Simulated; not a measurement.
Take MoP (space group P-6m2, No. 187; a = 3.2416 Å, c = 3.1941 Å) as the base. Axes: x lies along a and z along c of the hexagonal cell.

Structures relaxed with plane-wave PAW DFT at the PBE level (unnamed code 420 eV), no spin-orbit coupling.

Base:

Simulated powder pattern, Cu Kα1, λ = 1.54056 Å (kinematic, ideal powder, no thermal factors, no anomalous dispersion; the 8 strongest lines at most, above 2 %, up to 2θ = 90°):

```
2θ (°)  I/Imax (%)    hkl
------  ----------  -----
27.91           18  (001)
31.85           65  (100)
42.85          100  (101)
56.75           26  (110)
64.41          9.9  (111)
67.41           14  (102)
73.66           19  (201)
85.24           16  (112)
```

The change: tensile biaxial strain of 4.17 % in the plane normal to [001], as in epitaxy on a mismatched substrate; the out-of-plane cell vector and the atoms relax.

After the change:

Simulated powder pattern, Cu Kα1, λ = 1.54056 Å (kinematic, ideal powder, no thermal factors, no anomalous dispersion; the 8 strongest lines at most, above 2 %, up to 2θ = 90°):

| 2θ (°) | I/Imax (%) | hkl |
|---|---|---|
| 28.63 | 16 | (001) |
| 30.54 | 70 | (100) |
| 42.36 | 100 | (101) |
| 54.29 | 29 | (110) |
| 62.52 | 11 | (111) |
| 68.15 | 13 | (102) |
| 71.17 | 21 | (201) |
| 84.57 | 16 | (112) |

The indices refer to the base's conventional cell; one index is shown for lines that coincide.

Without a gap, meshes like the base's 16×16×15 leave anisotropic stresses uncertain by several tenths of a GPa, and small strain energies with them. Whether these cells are dynamically stable was not tested. All final runs are without spin polarisation. An odd electron count without spin: MoP.
